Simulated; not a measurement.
A calculation on GeS₂ (I-42d, No. 122, 6 atoms in the primitive cell, a and c of the conventional body-centred cell; start mp-7582) returned lattice constant a 5.457 Å, lattice parameter c 9.282 Å, equilibrium volume per atom 23.03 Å³/atom.

Which level of theory produced these numbers?
A. LDA
B. PBE
C. PBEsol
D. PBE-D3(BJ)

D, PBE-D3(BJ)

The others give: PBEsol 5.596 Å, 8.996 Å, 23.48 Å³/atom; LDA 5.371 Å, 9.158 Å, 22.01 Å³/atom; PBE 5.802 Å, 9.098 Å, 25.52 Å³/atom.

Unless a cell is named, each level is at its own relaxed cell (LDA 22.01, PBE 25.52, PBE-D3(BJ) 23.03, PBEsol 23.48 Å³/atom).

Caveats: the relaxation could not lower the start's symmetry, so the cell can be a saddle point above a distorted one (PBEsol, LDA, PBE, PBE-D3(BJ)). The program's density-functional and Hartree–Fock values are scalar-relativistic unless marked +SOC, with PAW data made under PBE.

A start named mp-… is a Materials Project structure, which need not be a measured phase.
